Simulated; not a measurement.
# CH4 on monolayer 1H WS2, one in a 3x3 cell, started at the site 'top S'

Host crystal: monolayer 1H WS2, with a band gap (PBE, scalar-relativistic without spin-orbit coupling).

All values below come from PBE with D3(BJ) dispersion (plane waves to 420 eV, PAW).

Slab: 32 atoms; k 2x2x1, smearing 0.01 eV, dipole-corrected; 1 atoms held, the rest relaxed; no symmetry held; no spin, no spin-orbit, no U. At the end no host atom lies within bonding distance. In D3-corrected PBE it is, or lies within 0.03 eV of, the lowest of the starts that converged.

```yaml
adsorption energy against CH4(g): -0.14 eV
change_of_the_step_from_the_bottom_to_the_top_vacuum_level_against_the_clean_slab: -0.022 eV
energy_released_by_relaxation: 0.22 eV
height of the binding atom over the mean of the host atoms within 0.3 Å of the top one: 3.457 Å
nearest_host_atoms_of_the_binding_atom: S at 3.46 Å, S at 4.70 Å, S at 4.70 Å
largest_move_of_a_host_atom: 0.01 Å
cost: very roughly 8 core-minutes
```

A negative adsorption energy means that the adsorbate is more stable on the surface than in its reference.
